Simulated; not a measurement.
The parent structure is BaPbO3 (space group Imma, No. 74; a = 6.022 Å, b = 8.514 Å, c = 6.112 Å). Axes: x, y, z lie along a, b, c of the conventional cell.

All numbers come from PBEsol (PAW, without spin-orbit coupling).

It is then changed as follows: uniaxial strain ε_xx = +0.61 %, all other strain components held at zero, atoms relaxed at fixed cell.

Q: Predict the stress tensor and what it implies for the stiffness.

A: Stress of the strained cell less that of the base (GPa, compression positive):
```
  -1.15    0.00    0.00
   0.00   -0.36    0.00
   0.00    0.00   -0.47
```

Then −Δσ_ii/ε with ε = 0.0061 gives relaxed-ion elastic constants: C11 ≈ 188 GPa, C12 ≈ 59 GPa and C13 ≈ 77 GPa.

Whether these cells are dynamically stable was not tested.
